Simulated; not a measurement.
Starting structure for a constructed model of the (100) surface of fcc Rh, a layer of Au in place of the second plane (bottom of the slab: a bare face, its two planes held).

```
CELL_PARAMETERS angstrom
      2.70822     0.00000     0.00000
      0.00000     2.70822     0.00000
      0.00000     0.00000    26.00000
ATOMIC_POSITIONS crystal
  Rh 0.50000 0.50000 0.31725
  Rh 0.00000 0.00000 0.39090
  Rh 0.50000 0.50000 0.46456
  Rh 0.00000 0.00000 0.53821
  Au 0.50000 0.50000 0.61048
  Rh 0.00000 0.00000 0.68275
```

Level of theory: PBE (plane waves to 420 eV, PAW).

Set-up: 6 atoms, 9.5 Å thick at the start (thin: gaps and levels are the slab's own); mesh 14x14x1; 0.1 eV smearing; dipole correction on; 2 atoms held, the rest relaxed; symmetry of the start imposed; no spin, no spin-orbit, no U. Held atoms (counted from 1): 1, 2.

Task: Which atoms move most when this structure relaxes, how far, and what energy is gained?

Result: the energy falls by 0.40 eV. It is one candidate, not shown to be the stable structure of the face. Moves over a fifth of the largest (Å, atoms counted from 1):

```csv
atom,Δx,Δy,Δz
Rh6,0.00,0.00,0.47
Au5,0.00,0.00,0.24
```

Path of the relaxation:

```csv
step,E − E_final (eV),largest force component (eV/Å)
1,0.398,1.969
2,0.067,0.435
3,0.006,0.104
4,0.000,0.005
5,0.000,0.005
```
